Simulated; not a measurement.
The reference is KI in the rock salt structure (space group Fm-3m, No. 225; a = 7.182 Å). Axes: x, y, z lie along the cube axes.

All numbers come from Kohn–Sham DFT with the PBE functional, run with PAW and 420 eV plane waves, no SOC.

One thing is altered: uniaxial strain ε_zz = −1.50 %, all other strain components held at zero; the atoms relax in the strained cell.

Question: Predict the stress tensor and what it implies for the stiffness.

Answer: Stress of the strained cell less that of the base (GPa, compression positive):
```
   0.06    0.00    0.00
   0.00    0.06    0.00
   0.00    0.00    0.40
```

Then −Δσ_ii/ε with ε = -0.0150 gives secant stiffness values (nonlinear terms included at this strain): C33 ≈ 27 GPa.

Whether these cells are dynamically stable was not tested.
